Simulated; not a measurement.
## HfO2: element substitutions

The reference is HfO₂ (space group P4_2/nmc, No. 137).

```xyz
6
Lattice="3.6044 0.0000 0.0000 0.0000 3.6044 0.0000 0.0000 0.0000 5.2643" Properties=species:S:1:pos:R:3 pbc="T T T"
Hf     0.0000     0.0000     0.0000
Hf     1.8022     1.8022     2.6321
O      0.0000     1.8022     1.0173
O      0.0000     1.8022     3.6494
O      1.8022     0.0000     1.6149
O      1.8022     0.0000     4.2470
```

Each row replaces one element on all its sites; cell and atoms are relaxed.

Computed with PBE/PAW, spin-orbit coupling left out.

```csv
case,band gap,shortest interatomic distance,space group
base,4.67 eV,2.069 Å,P4_2/nmc (No. 137)
O → Te,zero,2.906 Å,P4_2/nmc (No. 137)
O → F,zero,2.336 Å,I4/mmm (No. 139)
O → S,0.69 eV,2.533 Å,P4_2/nmc (No. 137)
```

With Hf and Te present, leaving out spin-orbit coupling can change the band edges. Stability against distortions was not tested. As relaxed here, HfTe2, HfF2 and HfS2 are hypothetical phases, not in the database extracts checked. The final runs are not spin-polarised. HfF2 has a high density of states at the Fermi level and may be magnetic at this level. This is not the structure that HfO2 has at room temperature and ambient pressure. A zero or small gap of HfTe2 can be the functional's error rather than a property of the material.
